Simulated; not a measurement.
6H silicon carbide: the defect Mg on the Si site (Mg_Si)

These are PBE, PAW (plane waves to 420 eV) values and carry that method's errors. A supercell of 144 sites (3×2×1 repeats of a cell of 24 atoms) was used; the energies come from a 2×2×1 shifted sampling of its zone. Site at the start: the Si(h) site. Energies of charged states are corrected for periodic images (point charge plus alignment at distant sites). Dielectric constants: PBE linear response of the host. Host gap at this level: 2.01 eV. These values are not converged in cell size to better than tenths of an eV. The semilocal functional narrows the gap, so deep levels can fall outside it. Spin–orbit coupling is left out. Each state is the lowest found from its start.

Formation energies E_f are given with the Fermi level at the valence-band maximum. Chemical conditions: C-rich (Δμ(Si) = -0.41 eV, Δμ(Mg) = -0.034 eV, bounded by antifluorite Mg2Si; only phases computed here count, gases as isolated molecules at 0 K); Si-rich (Δμ(Si) = 0.00 eV, Δμ(Mg) = -0.24 eV, bounded by antifluorite Mg2Si; only phases computed here count, gases as isolated molecules at 0 K). Reference phases: Mg: hcp Mg, Si: silicon.

Charges with a result: +1, 0, −1, −2. Others weren't obtained, and one of them could lie lower, also by skipping a charge.

| charge | moment (μB) | largest move off a lattice site (Å) | image correction with alignment (eV) | E_f, C-rich (eV) | E_f, Si-rich (eV) | above the lowest spin state (eV) |
|---|---|---|---|---|---|---|
| +1† | 3.0 | 0.23 | 0.09 | – | – | 0.00 |
| 0 | 2.0 | 0.23 | 0.00 | 3.99 | 4.60 | 0.00 |
| 0 | not spin-polarised | 0.23 | 0.00 | 4.06 | 4.67 | 0.07 |
| −1 | 1.0 | 0.21 | 0.16 | 4.36 | 4.97 | 0.00 |
| −2 | not spin-polarised | 0.20 | 0.61 | 5.28 | 5.89 | 0.00 |

† Not settled in this cell, so no level is given: charge +1: level within 0.1 eV of a band edge or past it.

Starting moments that weren't kept: charge +1 began with 1 μB and ended with 3.0.

Transition levels above the valence-band maximum: ε(0/−1) = 0.37 eV; ε(−1/−2) = 0.92 eV. On the lower envelope of the bound states, inside the gap: (0/−1) at 0.37 eV; (−1/−2) at 0.92 eV.

Flagged in the runs: a host whose relaxation on this sampling wasn't shown to rest.
